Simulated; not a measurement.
# Element substitutions in ScSi

Start from ScSi (space group Cmcm, No. 63; a = 3.947 Å, b = 9.822 Å, c = 3.640 Å; a cell from a computed database, its experimental status unchecked).

Each row replaces one element on all its sites; cell and atoms are relaxed.

Computed with PBEsol, scalar-relativistic without spin-orbit coupling.

| case | density | shortest interatomic distance |
|---|---|---|
| base | 3.44 g/cm³ | 2.423 Å |
| Si → Re | 9.56 g/cm³ | 2.355 Å |
| Sc → Ca | … | … |
| Si → Mo | 6.03 g/cm³ | 2.396 Å |

### Question
Some entries are withheld; estimate them.

### Answer

- Sc → Ca, density: 2.46 g/cm³
- Sc → Ca, shortest interatomic distance: 2.430 Å

Stability against distortions was not tested. As relaxed here, ScRe and ScMo are hypothetical phases, not in the database extracts checked. The final runs are not spin-polarised. ScMo changed shape or symmetry markedly on relaxing and may have left the parent's structure type.
